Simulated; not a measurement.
```yaml
crystal:
  lattice:
    - [3.27111, 0.00000, 0.00000]
    - [-1.63556, 2.83287, 0.00000]
    - [0.00000, 0.00000, 21.35000]
  atoms:
    - { symbol: Zn, position: [0.33333, 0.66667, 0.44542] }
    - { symbol: O, position: [0.66667, 0.33333, 0.44187] }
    - { symbol: Ga, position: [0.66667, 0.33333, 0.55479] }
    - { symbol: N, position: [0.33333, 0.66667, 0.55791] }
```

Values marked by level come from PBE+D3(BJ) (plane waves to 420 eV, PAW); PBE+D3(BJ) with spin-orbit coupling (plane waves to 420 eV, PAW); HSE06 (plane waves to 420 eV, PAW). Geometries and values that name no level are of the first. Values not marked SOC have no spin–orbit coupling; PBE gaps are too small against experiment. Its k-point mesh 12×12×1, Fermi–Dirac width 0.01 eV. HSE06 ran on meshes of its own (9×9×1); its edges and gaps are taken over the mesh and over extra points off it, mostly where PBE has its edges. A dipole correction is on.

Problem. Name the layers and their stacking, and give its binding, gap and band alignment.

Solution. GaN-ML (1×1) on ZnO-ML (1×1), started at antiparallel, no shift (facing Ga atop O and N atop Zn, held by symmetry; ZnO-ML and GaN-ML a predicted or substrate-bound sheet, here free; layers strained to one cell).
| Item | Result |
|---|---|
| step of the vacuum level across the stack (top less bottom) | +0.13 eV |
| in-plane strain of GaN-ML against the same sheet relaxed alone | +2.0 % |
| interaction energy of the frozen layers | -57.9 meV/Å² |
| bonding between the layers | chemical, by the spacing and the binding; the sheets are no longer the free ones |
| interaction energy without the D3 term at this geometry | -30.3 meV/Å² |
| PBE gap over the mesh and listed points off it | 1.81 eV, direct |
| valence and conduction edges under the vacuum level of the lower face | 5.32 and 3.51 eV |
| HSE06 gap at the same geometry | 3.36 eV |
| PBE+SOC gap at the same geometry | 1.77 eV |
| valence and conduction offsets, upper less lower, from the shift of the potential inside the sheets | -0.01 and +0.15 eV |
| pair of offsets from the separate layers' vacuum levels | -0.19 and -0.03 eV |
